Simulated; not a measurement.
Start from ZnSe in the zinc blende structure (space group F-43m, No. 216; a = 5.665 Å).

All numbers come from r2SCAN (plane waves to 500 eV, PAW, spin-orbit coupling left out).

One change was made to it. Results:

```tsv
quantity	base	after
band gap	1.87 eV	zero
volume per atom	22.73 Å³	21.82 Å³
```

Q: Which change produced these results?
A) Zn → Mg
B) Se → Pt

A: B, Se → Pt. For comparison, the volume per atom in the other runs: Zn → Mg gives 26.29 Å³; Se → As, not among the choices, gives 22.05 Å³, and its odd electron count without spin leaves no gap either, so these two results could hardly tell it from Se → Pt.

With Pt present, leaving out spin-orbit coupling can change the band edges. No phonon test of stability was made. As relaxed here, ZnPt and ZnAs are hypothetical phases, not in the database extracts checked. For MgSe in this form, whether it has been made was not checked. The final runs are not spin-polarised. An odd electron count without spin: ZnAs. This is not the structure that MgSe has at room temperature and ambient pressure.

The program is a code for electronic structure.
